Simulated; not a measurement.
Consider the surface energy of the MgO(100) slab, the mean of its two faces. Reaction: 7 MgO (rock salt) → cell A.

Cell A: a slab of MgO (rock salt, Fm-3m) cut along (100), 14 atoms, square cell of 3.01 Å (9.0 Å²), symmetry P4/mmm within 0.02 Å, 12.8 Å thick under 16 Å of vacuum, in-plane vectors held at the crystal's; planes from bottom to top: MgO × 7; all atoms within 0.5 Å of the crystal's sites, in a cell too small to show a reconstruction; spin state with PBE: run without spin, k-point mesh 10×10×1.
```xyz
14
Lattice="3.0083 0.0000 0.0000 0.0000 3.0083 0.0000 0.0000 0.0000 28.7631" Properties=species:S:1:pos:R:3 pbc="T T T"
Mg     0.0000     0.0000     8.0239
O      1.5041     1.5041     7.9747
Mg     1.5041     1.5041    10.1225
O      0.0000     0.0000    10.1308
Mg     0.0000     0.0000    12.2550
O      1.5041     1.5041    12.2538
Mg     1.5041     1.5041    14.3815
O      0.0000     0.0000    14.3815
Mg     0.0000     0.0000    16.5080
O      1.5041     1.5041    16.5093
Mg     1.5041     1.5041    18.6406
O      0.0000     0.0000    18.6323
Mg     0.0000     0.0000    20.7392
O      1.5041     1.5041    20.7884
```

Reference: MgO (rock salt, Fm-3m), 2 atoms in the cell, the relaxed perfect crystal repeated, atoms not moved again, k-point mesh 10×10×14 on the run's own vectors.

Computed with an electronic-structure code (plane waves, PAW), its PAW set soft_1, cutoff 420 eV. The structures are at rest with PBE, within the held lattices; other levels are single points on them. HSE06 runs on coarser k-point meshes, mended by the PBE difference between the two meshes. Neutral cells; Fermi-Dirac smearing of at most 0.05 eV in the solids, energies taken to zero width. The lattices are those relaxed with PBE, so at other levels the solids can be strained, which adds to the spread. A dispersion term (D3(BJ), or D4 for r2SCAN) was computed beside these levels and is taken off wherever the name lacks it. Static lattices, no vibrational contributions. The structures are the rest points that the relaxations reached, not proven lowest. Values are for these cell sizes.

**Question.** Estimate the value that HSE06 returns for this input.

**Answer.** 1.04 J/m², for 7 MgO (rock salt) → cell A.

**Question.** List the value at the remaining levels and say how far they part.

**Answer.** 
```tsv
Method	value (J/m²)	less HSE06
PBE	0.88	-0.16
```

The levels shown span 0.16 J/m², from PBE (0.88) to HSE06 (1.04).

The program is a code for electronic structure.
